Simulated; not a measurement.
Unnamed-code run on RbBH4 (P1, 6 atoms in the cell): self-consistent single point.

Computed with HSE06, default PAW files made with PBE (plane waves; the unnamed code).

```xyz
6
Lattice="0.0000 3.4532 3.4532 3.4532 0.0000 3.4532 3.4532 3.4532 0.0000" Properties=species:S:1:pos:R:3 pbc="T T T"
Rb     0.0035    -0.0569    -0.0315
B      3.5267     3.4725     3.5653
H      4.1725     4.1535     4.0976
H      4.1072     2.7229     2.7249
H      2.6145     2.7129     4.2168
H      2.8418     4.2613     2.6931
```

Reference input (self-consistent single point, DFT, PBE0, plane waves, default PAW files made with PBE): basis.ecutwfc = 420 eV; kpoints.mp_grid.grid = 5 5 5; hamiltonian.xc = pbe0; hamiltonian.pseudopotentials = {kind: paw} (the program's default PAW files); scf.occupations.method = fixed. This run's input differs from it in these lines:

Unnamed-code input:
```diff
@@ -17,3 +17,3 @@
 hamiltonian:
-  xc: pbe0
+  xc: hse06
   pseudopotentials: { kind: paw }
```

Output, abridged:

```
   [... inner SCF lines left out ...]
SCF 1 stopped early in 2 iterations: F = -3488.480138 eV  dr2 = 1.83e-4
Functional: x = pbe(κ = 0.804, μ = 0.2195149727645171) + 0.25 (exact − pbe) at short range (hse, ω = 0.20786987370883472 Å⁻¹), c = pbe(β = 0.06672455060314922); HSE06 as pw.x's `hse` composes it (authors' and Libxc's form: `xc: wpbeh`)
Exchange kernel: α = 0.2500, screened, ω = 0.2079 Å⁻¹, Wigner–Seitz truncation, v(0) = 1046.7013 eV·Å³, q-mesh 5×5×5, nearest image of the exchange supercell L = 24.42 Å, pair-density grid 18×18×18, without the augmentation charges, whose exchange [...]
SCF 2 stopped early in 6 iterations: F = -3491.269845 eV  dr2 = 1.47e-7
hybrid outer 1: dexx = +2.123e-3 eV, tail = 2.57e-6 eV
Exchange kernel: α = 0.2500, screened, ω = 0.2079 Å⁻¹, Wigner–Seitz truncation, v(0) = 1046.7013 eV·Å³, q-mesh 5×5×5, nearest image of the exchange supercell L = 24.42 Å, pair-density grid 18×18×18, without the augmentation charges, whose exchange [...]
SCF 3 converged in 3 iterations: F = -3491.269886 eV  dr2 = 1.09e-8
hybrid outer 2: dexx = +7.394e-8 eV, tail = 2.29e-8 eV, Δε = 2.43e-4 eV (about 2.21e-5 eV left of the loop's levels), ΔF = 1.54e-3 eV/Å (tail 3.20e-4)
hybrid SCF converged: 2 outer / 9 inner (+2 warm-up), last move |dexx| = 7.39e-8 eV, tail = 2.29e-8 eV
Stability not checked (fock_operator)
Free energy (F): -3491.269886 eV
Frozen-core exchange: fock
Internal energy: -3491.269886 eV  (E = F + TS)
E sigma→0 (E₀):  -3491.269886 eV
Fermi energy:    -1.041985 eV
--- Forces (eV/Å), atoms counted from 1 ---
  atom   1  Rb     0.02956273     0.14243981     0.08015845
  atom   2  B     -4.38317555    -2.75118856    -3.86637742
  atom   3  H      2.38958148     2.08261119     2.39349696
  atom   4  H     -0.04651150     0.31080379     0.81959734
  atom   5  H      1.46937434     1.22623834    -0.66187073
  atom   6  H      0.54121464    -1.01087962     1.23501134
--- Stress (GPa, compression-positive) ---
        0.350751       1.752573       3.467764
        1.752569       0.008782       4.675892
        3.467766       4.675897      -0.867886
  P = ⅓ Tr σ = -0.1695 GPa (-1.695 kbar)
  The stress holds the Pulay correction. Without it, at fixed plane waves, as pw.x and ABINIT print it: P = -0.2790 GPa
```

The run converged, with 11 iterations in all over 3 SCF loops. Against the reference run the pressure hardly changes (-0.19 to -0.17 GPa), the largest force moves little (6.461 to 6.460 eV/Å) and the gap on the mesh goes from 7.170 to 6.420 eV.

The starting cell comes from a database of computed structures (which also holds hypothetical and non-ambient phases and stackings), without a prior relaxation at this level. Its atoms were displaced at random from the sites of space group no. 216. Forces in this geometry exceed 1 eV/Å. The unnamed code's pressure includes its estimate of the finite-basis (Pulay) stress.

Cost on one core of a shared machine: roughly 4 min.
